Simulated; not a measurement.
Cost and result by functional for the adsorption energy of Cl on the 1x1 (001) surface of C54 TiSi2 (cut with top plane 2 Si + Ti), one in a 1x1 cell, started at the site 'hollow Si-Si-Ti', in the program (plane waves, PAW). Single points on the PBE structure, on one kind of machine; costs are rough ratios of the slab run's core time (references not counted) to the cheapest single point. r2SCAN's cost holds its higher cutoff (500 against 420 eV). Differences are taken against r2SCAN for comparison alone: no measured value is at hand, so the table doesn't rank accuracy.

Host crystal: C54 TiSi2, a metal or without a clear band gap (PBE).

Model: 13-atom slab, 6.4 Å thick at the start under the adsorbate (thin: gaps and levels are the slab's own), 8x8x1 mesh, Fermi-Dirac 0.1 eV, dipole correction, 6 atoms held, the rest relaxed; no symmetry held; no spin, no spin-orbit, no U, no dispersion correction. At the end it is bonded to Ti. In PBE it is, or lies within 0.03 eV of, the lowest of the starts that converged. These notes are the PBE run's. Adsorption energies are against ½ Cl2(g). A negative adsorption energy means that the adsorbate is more stable on the surface than in its reference.

| functional | relative cost | adsorption energy (eV) | less r2SCAN (eV) |
|---|---|---|---|
| RPBE | 1 | -2.41 | 0.41 |
| r2SCAN | 2 | -2.83 | 0.00 |
| PBE (the relaxed run's value) | – | -2.55 | 0.28 |

The values span 0.41 eV, while the single points' costs differ by a factor of roughly 2. Differences are of unrounded values.

The program is a first-principles code.
